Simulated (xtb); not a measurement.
xtb 6.7.1, GFN2-xTB: Ga(Cl)(OH)2(OMe2) (COC.[OH][Ga]([OH])[Cl]), 15 atoms. The geometry is a generated start, not checked to be a minimum at this level.

```json
{
  "run_flags": "--grad",
  "method": "GFN2-xTB",
  "--acc": "1 (default)",
  "--etemp (K)": "300 (default)",
  "basis_functions": "48",
  "valence_electrons": "44"
}
```

```xyz
15

Ga     0.0252     1.4259     0.7477
Cl     1.8160     2.4584     0.3722
O     -0.2560     0.7228     2.3271
H     -0.1884     1.2218     3.1370
O     -1.4059     1.8420    -0.1868
H     -1.4443     2.6037    -0.7621
C      0.8462    -0.6542    -1.4526
O      0.3568    -0.5169    -0.1332
C     -0.5097    -1.5715     0.2472
H      0.0247    -0.6694    -2.1760
H      1.4870     0.2061    -1.6504
H      1.4303    -1.5767    -1.5418
H      0.0367    -2.5220     0.2331
H     -1.3747    -1.6258    -0.4214
H     -0.8440    -1.3443     1.2599
```

One run each on 1 thread. Values of broydamp tried: 0.02, 0.05, 0.1, 0.2, 0.4 (default), 0.6, 0.8, 1.

Q: Which value of broydamp needs the fewest SCC iterations, and what happens away from it?

A: Fewest SCC iterations, within one of each other: 0.4 (default) with 13, 0.6 with 13, 0.8 with 13, 1 with 14. The count rises to 21 at 0.02. All converge to one solution.

| broydamp | SCC iterations | end |
|---|---|---|
| 0.02 | 21 | same solution |
| 0.05 | 20 | same solution |
| 0.1 | 18 | same solution |
| 0.2 | 15 | same solution |
| 0.4 (default) | 13 | same solution |
| 0.6 | 13 | same solution |
| 0.8 | 13 | same solution |
| 1 | 14 | same solution |
